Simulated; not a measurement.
Starting structure for the (100) surface of fcc Ir, one row in 3 of the top plane missing (bottom of the slab: a bare face, its two planes held).

```
CELL_PARAMETERS angstrom
      2.73720     0.00000     0.00000
      0.00000     8.21159     0.00000
      0.00000     0.00000    26.00000
ATOMIC_POSITIONS crystal
  Ir 0.50000 0.16667 0.31390
  Ir 0.50000 0.50000 0.31390
  Ir 0.50000 0.83333 0.31390
  Ir 0.00000 0.33333 0.38834
  Ir 0.00000 0.66667 0.38834
  Ir 0.00000 0.00000 0.38834
  Ir 0.50000 0.50000 0.46278
  Ir 0.50000 0.83333 0.46278
  Ir 0.50000 0.16667 0.46278
  Ir 0.00000 0.66667 0.53722
  Ir 0.00000 0.00000 0.53722
  Ir 0.00000 0.33333 0.53722
  Ir 0.50000 0.83333 0.61166
  Ir 0.50000 0.16667 0.61166
  Ir 0.50000 0.50000 0.61166
  Ir 0.00000 0.33333 0.68610
  Ir 0.00000 0.66667 0.68610
```

Method: PBE (plane waves to 420 eV, PAW).

Slab: 17 atoms, 9.7 Å thick at the start (thin: gaps and levels are the slab's own); k 14x5x1, smearing 0.1 eV, dipole-corrected; 6 atoms held, the rest relaxed; held to the start's symmetry, so lower structures may exist; no spin, no spin-orbit, no U. Held atoms (counted from 1): 1, 2, 3, 4, 5, 6.

Task: Which atoms move most when this structure relaxes, how far, and what energy is gained?

Result: the energy falls by 0.36 eV. It is one candidate, not shown to be the stable structure of the face. Moves over a fifth of the largest (Å, atoms counted from 1):

| atom | Δx | Δy | Δz |
|---|---|---|---|
| Ir16 | 0.00 | 0.04 | -0.19 |
| Ir17 | 0.00 | -0.04 | -0.19 |
| Ir15 | 0.00 | 0.00 | -0.09 |
| Ir13 | 0.00 | 0.06 | 0.05 |
| Ir14 | 0.00 | -0.06 | 0.05 |

Path of the relaxation:

| step | E − E_final (eV) | largest force component (eV/Å) |
|---|---|---|
| 1 | 0.357 | 1.521 |
| 2 | 0.100 | 1.308 |
| 3 | 0.009 | 0.224 |
| 4 | 0.001 | 0.063 |
| 5 | 0.000 | 0.014 |
